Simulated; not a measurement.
# A computed series for SnO: response to strain

Consider SnO in the litharge type structure (space group P4/nmm, No. 129; a = 3.837 Å, c = 4.759 Å; layered, stacked along the Cartesian z axis). Axes: x, y, z lie along a, b, c of the conventional cell.

Strains are applied to the cell and any free atomic positions relax; under biaxial strain the out-of-plane vector relaxes too.

Computed with PBE-D3(BJ) (PAW, scalar-relativistic without spin-orbit coupling).

Computed cases, in order: biaxial strain −1.94 %, plane normal [001], relaxed out of plane; biaxial strain −0.59 %, plane normal [001], relaxed out of plane; the unstrained base; biaxial strain +1.35 %, plane normal [001], relaxed out of plane; biaxial strain +1.64 %, plane normal [001], relaxed out of plane.

Task: Between which two neighbouring cases does the band gap open or close?

Result: Between the unstrained base (zero) and biaxial strain +1.35 %, plane normal [001], relaxed out of plane (0.21 eV). The whole series: biaxial strain −1.94 %, plane normal [001], relaxed out of plane: zero; biaxial strain −0.59 %, plane normal [001], relaxed out of plane: zero; the unstrained base: zero; biaxial strain +1.35 %, plane normal [001], relaxed out of plane: 0.21 eV; biaxial strain +1.64 %, plane normal [001], relaxed out of plane: 0.25 eV. In the unstrained base the bands overlap by only about 0.01 eV, so it lies almost at the threshold, and slightly different settings or lattice constants could already open a small gap there.

Whether these cells are dynamically stable was not tested. The final runs are not spin-polarised. A zero or small gap of SnO can be the functional's error rather than a property of the material.
